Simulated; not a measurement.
Base system: CdTe in the zinc blende structure (space group F-43m, No. 216; a = 6.558 Å).

Computed with plane-wave PAW DFT at the r2SCAN level (unnamed code 500 eV), no spin-orbit coupling.

For the base:

- Density: 5.65 g/cm³
- Shortest interatomic distance: 2.840 Å
- Electron mass: 0.090 mₑ (at Γ)
- Gap character: direct at Γ

Now apply this change: every Cd is replaced by Zn, then cell and atoms are relaxed.

Problem. What happens to the density?

Solution. The density falls by 0.04 g/cm³ (5.65 g/cm³ → 5.61 g/cm³).

Problem. How does this affect the shortest interatomic distance?

Solution. The shortest interatomic distance decreases by 0.1924 Å, from 2.840 Å to 2.647 Å.

Problem. Predict the new electron mass.

Solution. The electron mass becomes 0.11 mₑ (at Γ) (base: 0.090 mₑ (at Γ)).

Problem. What does the calculation give for the gap character after the change?

Solution. The gap character is still direct at Γ.

Spin-orbit coupling, missing from the scalar runs, can matter with Te. Masses are band curvatures over ±0.01 Å⁻¹ around the edge. No phonon test of stability was made.
